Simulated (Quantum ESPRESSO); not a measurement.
# Input and output of a self-consistent single point for Ti₂C₃N₆ (C2/c, 22 atoms in the cell) (Quantum ESPRESSO)

Method of the run: PBEsol, PseudoDojo standard norm-conserving (PBESOL) pseudopotentials (plane waves; Quantum ESPRESSO 7.5).

This input was run:

```fortran
&control
   calculation = 'scf'
   prefix = 'scf'
   outdir = './out'
   pseudo_dir = './'
   tprnfor = .true.
   tstress = .true.
/
&system
   ibrav = 0
   nat = 22
   ntyp = 3
   ecutwfc = 85
   occupations = 'smearing'
   smearing = 'mp'
   degauss = 0.0147
   nspin = 2
   starting_magnetization(1) = 0.083
/
&electrons
   conv_thr = 1.0d-10
   mixing_beta = 0.3
/
ATOMIC_SPECIES
Ti    47.8670  Ti.upf
C     12.0110  C.upf
N     14.0070  N.upf
ATOMIC_POSITIONS alat
Ti    0.4313940598   -0.2512277295    0.8566511359
Ti    0.7213666615    0.2512277295    0.8571309949
Ti    1.0108533008   -0.2512277295    0.0002399295
Ti    0.1419074205    0.2512277295    1.7135422014
C     0.4475496141    0.0921905412    0.4289425295
C     0.7052111072   -0.0921905412    1.2848396013
C     0.9946977464    0.0921905412    0.4279485359
C     0.1580629749   -0.0921905412    1.2858335950
C     0.7211236803   -0.4345682415    0.4284455327
C     0.4316370410    0.4345682415    1.2853365982
N     0.4776296714    0.0502575525    0.6408516900
N     0.6751310499   -0.0502575525    1.0729304409
N     0.9646176892    0.0502575525    0.2160393754
N     0.1881430321   -0.0502575525    1.4977427555
N     0.6698294531   -0.4395209567    0.6404575201
N     0.4829312681    0.4395209567    1.0733246107
N     0.7724179074   -0.4395209567    0.2164335453
N     0.3803428139    0.4395209567    1.4973485856
N     1.0161362954    0.1392563439    0.6400119368
N     0.1366244259   -0.1392563439    1.0737701941
N     0.4261110651    0.1392563439    0.2168791287
N     0.7266496562   -0.1392563439    1.4969030022
K_POINTS automatic
4 4 2  1 1 1
CELL_PARAMETERS bohr
   9.2378883657    -5.3373991582     0.0000000000
   9.2378883657     5.3373991582     0.0000000000
  -6.1770347110     0.0000000000    18.2842492092
```

Log, with long lists cut:

```
     Message from routine setup:
     using ibrav=0 with symmetry is DISCOURAGED, use correct ibrav instead
     G-vector sticks info
     --------------------
     sticks:   dense  smooth     PW     G-vecs:    dense   smooth      PW
     Sum        2677    2677    745               190919   190919   27585

     bravais-lattice index     =            0
     lattice parameter (alat)  =      10.6689  a.u.
     unit-cell volume          =    1803.0573 (a.u.)^3
     number of atoms/cell      =           22
     number of atomic types    =            3
     number of electrons       =       132.00
     number of Kohn-Sham states=           79
     kinetic-energy cutoff     =      85.0000  Ry
     charge density cutoff     =     340.0000  Ry
     scf convergence threshold =      1.0E-10
     mixing beta               =       0.3000
     number of iterations used =            8  plain     mixing
     Exchange-correlation= PBESOL
                           (   1   4  10   8   0   0   0)

     crystal axes: (cart. coord. in units of alat)
               a(1) = (   0.865867  -0.500274   0.000000 )
               a(2) = (   0.865867   0.500274   0.000000 )
               a(3) = (  -0.578973   0.000000   1.713782 )

     reciprocal axes: (cart. coord. in units 2 pi/alat)
               b(1) = (  0.577456 -0.999452  0.195084 )
               b(2) = (  0.577456  0.999452  0.195084 )
               b(3) = ( -0.000000  0.000000  0.583505 )

     ./Ti.upf
     Pseudo is Norm-conserving + core correction, Zval = 12.0
     Using radial grid of 1586 points,  6 beta functions with:

     ./C.upf
     Pseudo is Norm-conserving + core correction, Zval =  4.0
     Using radial grid of 1248 points,  4 beta functions with:

     ./N.upf
     Pseudo is Norm-conserving + core correction, Zval =  5.0
     Using radial grid of 1058 points,  4 beta functions with:

     atomic species   valence    mass     pseudopotential
   [... lines left out ...]
        21        N      tau(  21) = (   0.4261111   0.1392563   0.2168791  )
        22        N      tau(  22) = (   0.7266497  -0.1392563   1.4969030  )

     number of k points=    10  Methfessel-Paxton smearing, width (Ry)=  0.0147
                       cart. coord. in units 2pi/alat
        k(    1) = (   0.1443640   0.0000000   0.1946472), wk =   0.0625000
        k(    2) = (   0.1443640   0.0000000  -0.0971052), wk =   0.0625000
        k(    3) = (   0.2887279   0.2498629   0.2434182), wk =   0.1250000
        k(    4) = (   0.2887279   0.2498629  -0.0483342), wk =   0.1250000
        k(    5) = (  -0.1443640  -0.4997259   0.0971052), wk =   0.1250000
        k(    6) = (  -0.1443640  -0.4997259  -0.1946472), wk =   0.1250000
        k(    7) = (   0.0000000  -0.2498629   0.1458762), wk =   0.1250000
        k(    8) = (   0.4330919   0.0000000   0.2921892), wk =   0.0625000
        k(    9) = (   0.4330919   0.0000000   0.0004368), wk =   0.0625000
        k(   10) = (   0.0000000  -0.7495888   0.1458762), wk =   0.1250000

     Dense  grid:   190919 G-vectors     FFT dimensions: (  64,  64, 120)

     Initial potential from superposition of free atoms

     starting charge     131.9937, renormalised to     132.0000
     Self-consistent Calculation

     iteration #  1     ecut=    85.00 Ry     beta= 0.30
     Davidson diagonalization with overlap
     ethr =  1.00E-02,  avg # of iterations =  2.0

     total energy              =    -794.56889944 Ry
     estimated scf accuracy    <       5.05208308 Ry

     total magnetization       =     3.18 Bohr mag/cell
     absolute magnetization    =     3.24 Bohr mag/cell

     iteration #  2     ecut=    85.00 Ry     beta= 0.30
     Davidson diagonalization with overlap
     ethr =  3.83E-03,  avg # of iterations =  2.0

     total energy              =    -795.12536593 Ry
     estimated scf accuracy    <       0.46234655 Ry

     total magnetization       =     4.10 Bohr mag/cell
     absolute magnetization    =     4.39 Bohr mag/cell

     iteration #  3     ecut=    85.00 Ry     beta= 0.30
     Davidson diagonalization with overlap
     ethr =  3.50E-04,  avg # of iterations =  6.1

     total energy              =    -795.15953922 Ry
     estimated scf accuracy    <       0.27950829 Ry

   [... lines left out ...]
     atom   4 (R=0.153)  charge=  8.9335  magn=  0.6463
     atom   5 (R=0.090)  charge=  1.2130  magn=  0.0316
     atom   6 (R=0.090)  charge=  1.2130  magn=  0.0316
     atom   7 (R=0.090)  charge=  1.2130  magn=  0.0316
     atom   8 (R=0.090)  charge=  1.2130  magn=  0.0316
     atom   9 (R=0.090)  charge=  1.2126  magn=  0.0312
     atom  10 (R=0.090)  charge=  1.2126  magn=  0.0312
     atom  11 (R=0.090)  charge=  2.0421  magn= -0.0173
     atom  12 (R=0.090)  charge=  2.0421  magn= -0.0173
     atom  13 (R=0.090)  charge=  2.0421  magn= -0.0173
     atom  14 (R=0.090)  charge=  2.0421  magn= -0.0173
     atom  15 (R=0.090)  charge=  2.0431  magn= -0.0170
     atom  16 (R=0.090)  charge=  2.0431  magn= -0.0170
     atom  17 (R=0.090)  charge=  2.0431  magn= -0.0170
     atom  18 (R=0.090)  charge=  2.0431  magn= -0.0170
     atom  19 (R=0.090)  charge=  2.0426  magn= -0.0174
     atom  20 (R=0.090)  charge=  2.0426  magn= -0.0174
     atom  21 (R=0.090)  charge=  2.0426  magn= -0.0174
     atom  22 (R=0.090)  charge=  2.0426  magn= -0.0174
     End of self-consistent calculation

 ------ SPIN UP ------------

          k = 0.1444 0.0000 0.1946 ( 23857 PWs)   bands (ev):

   -51.0479 -51.0478 -51.0313 -51.0313 -27.4935 -27.4933 -27.4856 -27.4856
   -27.4074 -27.4066 -27.3841 -27.3841 -27.3799 -27.3798 -27.3696 -27.3693
   -13.0443 -12.9478 -12.4681 -12.4518 -12.4514 -12.4414 -11.0507 -10.8871
   -10.6590 -10.6389 -10.6366 -10.6250  -2.4585  -1.9689  -1.4742  -1.4423
    -1.1745  -1.1701  -0.8796  -0.6953  -0.4162  -0.3763  -0.3403  -0.1892
    -0.0894   0.0141   0.1514   0.1867   0.3415   0.3549   0.4841   0.9369
     1.2912   1.3226   1.4342   1.5475   2.6672   2.7569   2.8596   2.9346
     3.3176   3.4119   4.1052   4.2464   4.3394   4.4491   4.6563   4.7690
     6.9288   6.9507   7.1434   7.1759   7.1844   7.3092   7.6000   7.6356
     7.6646   7.7298   7.8920   7.9137   8.9443   9.0343   9.1425

          k = 0.1444 0.0000-0.0971 ( 23889 PWs)   bands (ev):

   -51.0479 -51.0478 -51.0313 -51.0313 -27.4935 -27.4933 -27.4857 -27.4855
   -27.4077 -27.4063 -27.3841 -27.3841 -27.3799 -27.3799 -27.3697 -27.3691
   -13.0759 -12.9094 -12.4635 -12.4614 -12.4483 -12.4399 -11.1121 -10.8308
   -10.6488 -10.6470 -10.6382 -10.6256  -2.6012  -1.7253  -1.5493  -1.5195
    -1.0421  -0.9875  -0.8441  -0.6831  -0.5220  -0.5102  -0.3921  -0.1404
    -0.1299  -0.0517   0.1027   0.2090   0.2459   0.3047   0.4965   1.1172
     1.2492   1.3279   1.4699   1.5493   2.7098   2.7495   2.8410   3.0738
     3.1823   3.5883   3.9792   4.2269   4.3226   4.3822   4.6820   4.7142
     6.8855   7.0091   7.0991   7.1888   7.2423   7.4130   7.5737   7.6260
     7.7963   7.8110   7.8517   7.8907   8.8178   8.8619   9.2959

   [... 8 blocks of this kind left out ...]

 ------ SPIN DOWN ----------

          k = 0.1444 0.0000 0.1946 ( 23857 PWs)   bands (ev):

   -50.1997 -50.1997 -50.1826 -50.1826 -26.6683 -26.6681 -26.6452 -26.6451
   -26.5558 -26.5557 -26.5423 -26.5422 -26.5157 -26.5150 -26.4849 -26.4845
   -12.9999 -12.9029 -12.4303 -12.4131 -12.4127 -12.4023 -11.0496 -10.8890
   -10.6674 -10.6467 -10.6442 -10.6325  -2.3381  -1.8547  -1.3818  -1.3519
   [... lines left out ...]
     the Fermi energy is     7.2559 ev
!    total energy              =    -795.23804444 Ry
     total magnetization       =     4.04 Bohr mag/cell
     absolute magnetization    =     4.74 Bohr mag/cell
   [... lines left out ...]
     atom   10 type  2   force =     0.00000000    0.00342258    0.00000000
     atom   11 type  3   force =     0.00356597   -0.00324946    0.00415071
     atom   12 type  3   force =    -0.00356597    0.00324946   -0.00415071
     atom   13 type  3   force =    -0.00356597   -0.00324946   -0.00415071
     atom   14 type  3   force =     0.00356597    0.00324946    0.00415071
     atom   15 type  3   force =    -0.00423855   -0.00223237    0.00329666
     atom   16 type  3   force =     0.00423855    0.00223237   -0.00329666
     atom   17 type  3   force =     0.00423855   -0.00223237   -0.00329666
     atom   18 type  3   force =    -0.00423855    0.00223237    0.00329666
     atom   19 type  3   force =    -0.00031429    0.00444442    0.00336482
     atom   20 type  3   force =     0.00031429   -0.00444442   -0.00336482
     atom   21 type  3   force =     0.00031429    0.00444442   -0.00336482
     atom   22 type  3   force =    -0.00031429   -0.00444442    0.00336482

     Total force =     0.022832     Total SCF correction =     0.000005

          total   stress  (Ry/bohr**3)                   (kbar)     P=      -42.08
  -0.00029213   0.00000000   0.00000660          -42.97        0.00        0.97
   0.00000000  -0.00029125   0.00000000            0.00      -42.84        0.00
   0.00000660   0.00000000  -0.00027476            0.97        0.00      -40.42

   JOB DONE.
```

The run converged in 22 iterations.

The starting cell comes from a database of computed structures (which also holds hypothetical and non-ambient phases and stackings), without a prior relaxation at this level. The magnetic order is the one reached from the typed start; others were not searched systematically. With a pressure of about -4 GPa the cell is away from its equilibrium volume at this level.

Cost on one core of a shared machine: roughly 70 min.
